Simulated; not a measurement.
Base system: KBr in the rock salt structure (space group Fm-3m, No. 225; a = 6.705 Å). Axes: x, y, z lie along the cube axes.

All numbers come from PBE (plane waves to 420 eV, PAW, spin-orbit coupling left out).

A first run, uniaxial strain ε_yy = −2.07 %, gives secant values C11 ≈ 35 GPa and C12 ≈ 5.2 GPa from its stress. A second run applies biaxial strain +1.40 %, plane normal [001], relaxed out of plane.

Problem. What does linear elasticity predict for −ε⊥/ε∥ in the second run, and what does the run give?

Solution. Linear elasticity: 2 C12/C11 = 0.30. The run gives 0.32; any difference comes from nonlinear terms at these strains and numerical noise.

No phonon test of stability was made.

The program is a code for electronic structure.
